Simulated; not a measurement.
System: HgBr (I4/mmm, No. 139). Method: PBE (PAW).

Numerical settings: plane-wave cutoff 500 eV, scalar-relativistic PAW data made under PBE.

Computed at the level's own relaxed cell.

What does this level give for the equilibrium volume per atom, equilibrium lattice constant a and lattice parameter c?


- equilibrium volume per atom = 34.76 Å³/atom
- equilibrium lattice constant a = 4.958 Å
- lattice parameter c = 11.313 Å

Note: the volume lies 16 % above that of the published cell.

Spin–orbit coupling is not included; it can shift volumes and moduli of such heavy elements.

Computing time: very roughly 3 core-minutes.
